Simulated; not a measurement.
Worked example: self-consistent single point of ZrMnF₆ (I4mm, 8 atoms in the cell) in the unnamed code.

Method: PBEsol+U, default PAW files made with PBE (plane waves; the unnamed code).

```
ZrMnF6
1.0
    0.00000     4.12654     4.12654
    4.12654     0.00000     4.12654
    4.12654     4.12654     0.00000
Zr Mn F
1 1 6
Direct
  0.50606   0.50606   0.49394
  0.00000   0.00000   0.00000
  0.74500   0.25500   0.25500
  0.25500   0.74500   0.74500
  0.25500   0.74500   0.25500
  0.74500   0.25500   0.74500
  0.25500   0.25500   0.74500
  0.74500   0.74500   0.25500
```
Moments meant for the start (each program seeds them in its own way; μB, in the order of the atoms Zr Mn F F F F F F): 0.0 4.0 0.0 0.0 0.0 0.0 0.0 0.0.

Reference input (self-consistent single point, DFT, PBEsol+U, plane waves, default PAW files made with PBE): basis.ecutwfc = 420 eV; kpoints.mp_grid.grid = 4 4 4; hamiltonian.xc = pbesol; hamiltonian.pseudopotentials = {kind: paw} (the program's default PAW files); hamiltonian.hubbard.sites = [{species: Mn, l: d, u_eff: 3.9}] eV; hamiltonian.hubbard.projectors = ortho-atomic; magnetization.spin_polarized = true; scf.occupations.method = fermi_dirac; scf.occupations.width = 0.05 eV. This run's input differs from it in these lines:

```diff
@@ -34,2 +34,4 @@
     width: 0.05
+  convergence:
+    dr2_threshold: 1.0e-02 eV
 output:
```

Output (repeated stretches shortened):

```
SCF iter   1: F=—  HF=-12826.164361 eV  |F-HF|=—  |Δ(HF+E_count)|=         —  Δρ=3.28e-1 (↑1.29e-1 ↓3.28e-1)  dr2=3.10e2  dr2_m=1.51e1  M=1.483 μB ∫|m|=1.497 μB  β_m=0.30  ethr=3.10e-3  ⟨swp⟩=7.5  Hψ=4698  notcnv=0
all-band conjugate gradients solve this SCF's bands
preconditioner: auto → none
   [... lines left out ...]
WARN: step criteria met, but not accepted as converged …
SCF iter   8: F=-12808.263156 eV  HF=-12808.261745 eV  |F-HF|=1.41e-3  |Δ(HF+E_count)|=   9.41e-3  Δρ=7.00e-4 (↑7.00e-4 ↓4.02e-4)  dr2=1.34e-3  dr2_m=7.29e-5  M=5.000 μB ∫|m|=5.006 μB  ethr=8.64e-6  ⟨swp⟩=7.0  Hψ=6236  notcnv=0
SCF 1 converged in 8 iterations: F = -12808.263156 eV  dr2 = 1.34e-3
this state was not tested for a lower state beside it, because too few of the mixer's solves of this state at the end of the SCF gave a reading for the test …
Magnetization: 5.0000 μB (37.0000 up, 32.0000 down)
Absolute magnetization: 5.0059 μB (∫|ρ↑−ρ↓|, with the PAW one-centre terms)
Spin contamination: 0.0038 ħ² per cell (⟨S²⟩ above its minimum at these occupations)
Per-site moments (μB) at R_I (Å): [(0.015325497766048187, 0.8134536609424498), (4.232913889344714, 0.8681214836250001), (0.01925684312225839, 0.834332442955239), (0.019256843122258546, 0.834332442955239), (0.019256843122258324, 0.834332442955239), [...]
Free energy (F): -12808.263156 eV
   [... lines left out ...]
Fermi energy:    4.039321 eV
   [... lines left out ...]
--- Stress (GPa, compression-positive) ---
       -0.797669       0.000000       0.000000
        0.000000      -0.797669      -0.000000
        0.000000       0.000000      -0.391058
  P = ⅓ Tr σ = -0.6621 GPa (-6.621 kbar)
  The stress holds the Pulay correction. Without it, at fixed plane waves, as pw.x and ABINIT print it: P = -1.2276 GPa
Occupation matrices written to occupation_matrices
```

The run met its threshold in 8 iterations, but that threshold (0.01 eV) is far looser than the default (1e-7 eV or tighter), so forces and stress are less certain. The printed stress includes an estimate of the error left by incomplete SCF convergence, up to 0.31 GPa in a component. 

The starting cell comes from a database of computed structures (which also holds hypothetical and non-ambient phases and stackings), without a prior relaxation at this level. Its lattice was rescaled by up to half a per cent. One atom (Zr) was moved a little off its site on purpose, which lowers the symmetry from cubic to I4mm. With one magnetic atom in the cell only a parallel order is possible. With U or open f shells several self-consistent states can exist. Forces in this geometry exceed 1 eV/Å. The unnamed code's pressure includes its estimate of the finite-basis (Pulay) stress. Without the estimate this run gives -1.23 GPa.

These are the values that this program gave, and no reference: magnets with a U can end in a higher state.

Keys are those of the unnamed code.
